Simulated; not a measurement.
CaF2 (fluorite type), cell Ca32F64, begun in the crystal structure [in the run: the framework stayed ordered while some atoms moved; mean temperature 1271 K (target 1270 K)]; MD at a mean temperature of 1271 K and a mean pressure of -0.2 GPa, 7.5 ps sampled (in preparation the cell's shape was held), k-points: Γ only, no spin polarisation or spin-orbit coupling.

Prepared at the same level. On the run's last frame a denser k-mesh moved the forces by 0.001 eV/Å rms, the static pressure by -0.01 GPa and the free energy by 0 meV/atom, which tells how far such values are converged in k-points only, not in cutoff, cell size or sampling time. Warnings of the run: stress scf threshold loose, symmetry auto disabled.

### Question
Give the Kohn-Sham gap at the supercell's Γ point, along the run; F-Ca-F angle; first peak of g(Ca-F); volume per atom at the level PBE run with an electronic-structure code.

### Answer

* **Kohn-Sham gap at the supercell's Γ point, along the run**: mean 4.62 eV, spread 0.29, from 3.40 to 5.39 eV
* **F-Ca-F angle**: mean 100°, spread 32°, most frequent near 70°
* **first peak of g(Ca-F)**: 2.29 Å, height 4.5
* **volume per atom**: 16.1 Å³
